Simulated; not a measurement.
Starting structure for Si on the 1x1 (110) surface of bcc Ta, one in a 1x1 cell, started at the site 'bridge Ta-Ta (span 3.3 Å)'.

```xyz
5
Lattice="2.8744 0.0000 0.0000 -0.9581 2.7100 0.0000 0.0000 0.0000 26.5000" Properties=species:S:1:pos:R:3 pbc="T T T"
Ta     0.9581     1.3550     9.8356
Ta     0.0000     0.0000    12.0695
Ta     0.9581     1.3550    14.4305
Ta     0.0000     0.0000    16.6644
Si     0.9581     1.3550    19.0244
```

These are PBE (plane waves to 420 eV, PAW) values and carry that method's errors.

Model: 5-atom slab, 6.8 Å thick at the start under the adsorbate (thin: gaps and levels are the slab's own), 10x10x1 mesh, Fermi-Dirac 0.1 eV, dipole correction, 2 atoms held, the rest relaxed; symmetry of the start imposed; no spin, no spin-orbit, no U, no dispersion correction. Held atoms (counted from 1): 1, 2.

Question: Which atoms move most when this structure relaxes, how far, and what energy is gained?

Answer: the energy falls by 0.15 eV. At the end it is bonded to 4 Ta. In PBE it is, or lies within 0.03 eV of, the lowest of the starts that converged. Moves over a fifth of the largest (Å, atoms counted from 1):

```tsv
atom	Δx	Δy	Δz
Si5	0.00	0.00	-0.19
Ta4	0.00	0.00	0.08
```

Path of the relaxation:

```tsv
step	E − E_final (eV)	largest force component (eV/Å)
1	0.152	1.374
2	0.052	0.978
3	0.005	0.174
4	0.000	0.004
5	0.000	0.004
```
